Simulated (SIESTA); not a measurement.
A user runs SIESTA on a (001) slab of Lu (cut from a parent of space group no. 194; 4 atoms in the cell) and asks whether the run is sound. The aim is a self-consistent single point with DFT, GGA PBE, numerical atomic orbitals TZP, PseudoDojo PBE standard norm-conserving potentials (rewritten from UPF to PSML).

Cell that was meant: a = 3.4565 Å, b = 3.4565 Å, c = 24.1692 Å, α = 90.00°, β = 90.00°, γ = 120.00°.

Part of the input:

```
OccupationFunction           MP
OccupationMPOrder            0
ElectronicTemperature        136.0 meV
NetCharge                    1.0

MaxSCFIterations             150
SCF.Mixer.Method             Broyden
```

Output, abridged:

```
reinit: Reading from file input.fdf

reinit: System Name: Lu
reinit: System Label: lu

   [... lines left out ...]
outcell: Cell angles (23,13,12) (deg):     90.0000     90.0000    120.0000
outcell: Cell volume (Ang**3)        :    250.0702
new_DM -- step:     1
Initializing Density Matrix...

Attempting to read DM from file... Failed...
DM filled with atomic data:
Note: For starting DM, Qtot, Tr[D*S] =         99.00000000        100.00000000

InitMesh: MESH = 40 x 40 x 300 = 480000
InitMesh: Mesh cutoff (required, used) =   400.000   425.814 Ry

stepf: Methfessel-Paxton step function
       Using Hermite-Gauss polynomials of order  0
        iscf     Eharris(eV)        E_KS(eV)     FreeEng(eV)     dDmax    Ef(eV) dHmax(eV)
   scf:    1   -25531.188519   -26396.676988   -26396.963145  2.466421-16.047341118.793868
   scf:    2    84132.500942     8495.862864     8495.843474663.589744  9.850035**********
   scf:    3   -31940.209384   -26639.573492   -26639.626579663.618536-11.347669 66.874485
   scf:    4   -26864.860489   -26803.949446   -26803.982371  0.321958-11.661052 13.493040
   scf:    5   -26802.854213   -26803.410815   -26803.444236  0.011404-11.600137 13.540308
   scf:    6   -26821.272036   -26815.375060   -26815.455584  0.149564-10.011775  6.702189
   scf:    7   -26814.953734   -26815.218811   -26815.292099  0.027283 -9.949794  6.670629
   [... 20 lines left out ...]
   scf:   28   -26817.505295   -26817.505296   -26817.576906  0.000037 -8.438026  0.000380
   scf:   29   -26817.505295   -26817.505296   -26817.576906  0.000013 -8.438078  0.000257
   scf:   30   -26817.505295   -26817.505295   -26817.576906  0.000011 -8.438130  0.000276
   scf:   31   -26817.505295   -26817.505295   -26817.576906  0.000002 -8.438151  0.000231
SCF Convergence by DM+H criterion
max |DM_out - DM_in|         :     0.0000018498
max |H_out - H_in|      (eV) :     0.0002314085
SCF cycle converged after 31 iterations

Using DM_out to compute the final energy and forces

siesta: E_KS(eV) =           -26817.5053

siesta: E_KS - E_eggbox =    -26817.5053

siesta: Atomic forces (eV/Ang):
     1    0.000047   -0.000027   -0.288252
     2   -0.000020    0.000011   -0.459497
     3    0.000020   -0.000011    0.459485
     4   -0.000047    0.000027    0.288264
   Tot   -0.000000   -0.000000   -0.000000
   Max    0.459497
   Res    0.221444    sqrt( Sum f_i^2 / 3N )
   Max    0.459497    constrained

Stress tensor Voigt[x,y,z,yz,xz,xy] (kbar):      -19.52      -19.36       26.90        0.00       -0.00        0.14
   [... lines left out ...]
siesta: FreeEng =    -26817.576906
siesta: Cell volume =        250.070243 Ang**3
   [... lines left out ...]

siesta: Pressure (static):
siesta:                Solid            Molecule  Units
siesta:           0.00002715         -0.00003874  Ry/Bohr**3
siesta:           0.00249240         -0.00355716  eV/Ang**3
siesta:           3.99325739         -5.69919830  kBar

siesta: Electric dipole (a.u.)  =    0.000000    0.000000    0.000007
siesta: Electric dipole (Debye) =    0.000000    0.000000    0.000017
```

Question: Can these results be used? Check the input.

Answer: The run is not sound. The fault is an unintended net charge. A charged periodic cell changes the electron count and is neutralised by a uniform background, so energy, forces and pressure belong to another system. To fix it, remove the charge. The run converged in 31 iterations without an error; against the sound input the largest force goes from 0.113 to 0.459 eV/Å. The full log also holds: “madelung: WARNING: Charged system, but not an atom or molecule.” and “madelung: WARNING: Energy correction terms can not be applied.”.

The sound input it was made from differs as follows (other fixes are possible):
```diff
-NetCharge                    1.0
```

With that input, the run converged in 25 iterations: free energy E − TS -26823.4141 eV; Fermi level (on the code's own zero) -3.55 eV; pressure averaged over the cell with its vacuum -0.81 GPa; largest force (vector length) 0.113 eV/Å (DFT, GGA PBE, numerical atomic orbitals TZP, PseudoDojo PBE standard norm-conserving potentials (rewritten from UPF to PSML)).

On the sound input: the starting cell comes from a database of computed structures (which also holds hypothetical and non-ambient phases and stackings), without a prior relaxation at this level. The slab is cut from that crystal, and its faces are unrelaxed. Its lattice was rescaled in the plane by a random factor within 2.5 % of one. Values carry the incompleteness of an atom-centred basis.
